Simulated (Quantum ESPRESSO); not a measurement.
Worked example: self-consistent single point of TeHO₃ (P1, 40 atoms in the cell) in Quantum ESPRESSO.

Method of the run: PBEsol, GBRV 1.5 ultrasoft (PBESOL) pseudopotentials (plane waves; Quantum ESPRESSO).

The change in words: lattice scaled by 0.985; ecutwfc: 40 Ry → 24 Ry; ecutrho: 200 Ry → 120 Ry. Reference geometry:
```xyz
40
Lattice="12.0792 0.0000 0.0000 0.0000 8.0353 0.0000 0.0000 0.0000 4.7493" Properties=species:S:1:pos:R:3 pbc="T T T"
Te     4.7109     4.2980     0.0042
Te     7.3547     3.7180     2.3351
Te     1.3443     0.2570     2.3766
Te    10.7805     7.7799     0.0372
Te     0.7218     5.1643     0.6741
Te    11.3825     2.8982     3.0378
Te     5.3246     1.1125     3.0386
Te     6.7677     6.8737     0.6263
H      3.0273     3.1010     1.3406
H      9.0469     4.9184     3.7039
H      3.0218     7.0841     3.6903
H      9.0825     0.9057     1.3524
H      3.3686     4.8974     2.8048
H      8.6779     3.1106     0.4517
H      2.6748     0.9087     0.4091
H      9.4202     7.1318     2.8415
O      3.2646     4.0879     1.2490
O      8.8327     4.0147     3.6530
O      2.7808     0.0278     3.6054
O      9.2450     8.0182     1.2672
O      0.5561     4.3601     2.3617
O     11.4848     3.6527     4.7008
O      5.4534     0.3481     4.7411
O      6.6297     7.6640     2.3214
O      7.7854     5.3066     1.4704
O      4.2672     2.7273     3.9253
O     10.3317     1.2870     3.9033
O      1.7442     6.7176     1.4935
O      6.2305     4.7778     3.6357
O      5.8916     3.2719     1.2248
O     11.8841     0.7721     1.2370
O      0.1765     7.3442     3.6142
O      5.1121     5.9130     0.9548
O      6.9702     2.1308     3.3362
O      0.9349     1.9071     3.3480
O     11.1598     6.1637     0.9755
O      3.5552     5.3494     3.6749
O      8.5310     2.6724     1.2910
O      2.5020     1.3136     1.3048
O      9.5534     6.7193     3.7016
```

Reference input (self-consistent single point, DFT, PBEsol, plane waves, GBRV 1.5 ultrasoft (PBESOL) pseudopotentials): ecutwfc = 40 Ry; ecutrho = 200 Ry; occupations = smearing; smearing = gauss; degauss = 0.000734986 Ry; potentials = {Te: te_pbesol_v1.uspp.F.UPF, H: h_pbesol_v1.4.uspp.F.UPF, O: o_pbesol_v1.2.uspp.F.UPF}; K_POINTS = automatic 2 2 3 0 0 0; conv_thr = 1e-11 Ry; mixing_beta = 0.7. This run's input differs from it in these lines:

```diff
@@ -9,7 +9,7 @@
   ibrav = 0
-  celldm(1) = 22.8263798046
+  celldm(1) = 22.4839841075
   nat = 40
   ntyp = 3
-  ecutwfc = 40
-  ecutrho = 200
+  ecutwfc = 24
+  ecutrho = 120
   occupations = 'smearing'
@@ -28,4 +28,4 @@
    1.0000000000     0.0000000000     0.0000000000
-   0.0000000000     0.6652195510     0.0000000000
-   0.0000000000     0.0000000000     0.3931800119
+   0.0000000000     0.6652195342     0.0000000000
+   0.0000000000     0.0000000000     0.3931799699
 ATOMIC_POSITIONS {crystal}
```

Log, with long lists cut:

```
     Self-consistent Calculation

     iteration #  1     ecut=    24.00 Ry     beta= 0.70

     total energy              =    -987.24435039 Ry
     estimated scf accuracy    <       8.49308812 Ry

     iteration #  2     ecut=    24.00 Ry     beta= 0.70

     total energy              =    -989.16820688 Ry
     estimated scf accuracy    <       8.40118607 Ry

     iteration #  3     ecut=    24.00 Ry     beta= 0.70

     total energy              =    -990.78691985 Ry
     estimated scf accuracy    <       0.80500858 Ry

   [... 13 blocks of this kind left out ...]

     iteration # 17     ecut=    24.00 Ry     beta= 0.70

     total energy              =    -990.95481727 Ry
     estimated scf accuracy    <          1.7E-11 Ry

     iteration # 18     ecut=    24.00 Ry     beta= 0.70
     End of self-consistent calculation

     the Fermi energy is     6.3110 ev

!    total energy              =    -990.95481727 Ry
     estimated scf accuracy    <          9.8E-13 Ry
     smearing contrib. (-TS)   =      -0.00000000 Ry
     internal energy E=F+TS    =    -990.95481727 Ry

     convergence has been achieved in  18 iterations

     Forces acting on atoms (cartesian axes, Ry/au):

     atom    1 type  1   force =     0.08278814    0.03137393    0.02218782
     atom    2 type  1   force =     0.01949666    0.05132996    0.12250086
     atom    3 type  1   force =    -0.10222120    0.07514627    0.01677489
     atom    4 type  1   force =    -0.06249437   -0.03794977    0.00332729
     atom    5 type  1   force =     0.06264078   -0.03055608   -0.13869301
   [... 31 lines left out ...]
   [... lines left out ...]

     Total force =     0.795827     Total SCF correction =     0.000002

          total   stress  (Ry/bohr**3)                   (kbar)     P=     -154.72
  -0.00134216   0.00004390   0.00003695         -197.44        6.46        5.44
   0.00004390  -0.00078376  -0.00005746            6.46     -115.29       -8.45
   0.00003695  -0.00005746  -0.00102938            5.44       -8.45     -151.43

   JOB DONE.
```

The run converged in 18 iterations. Against the reference run the free energy rises by 669 meV/atom, the pressure goes from 15.81 to -15.47 GPa, the largest force goes from 4.480 to 5.761 eV/Å and the gap on the mesh goes from 2.533 to 2.787 eV. The rise in energy and the fall in pressure come mainly from the 24 Ry cutoff, which is too low for these pseudopotentials, and not from the smaller cell: at a converged cutoff, compression raises the pressure.

The starting cell comes from a database of computed structures (which also holds hypothetical and non-ambient phases and stackings), without a prior relaxation at this level. Its atoms were displaced at random from the sites of space group no. 33. For this run, on top of that: lattice scaled by 0.985. Spin-orbit coupling is off. Forces in this geometry exceed 1 eV/Å.

Cost on one core of a shared machine: roughly 6 min.
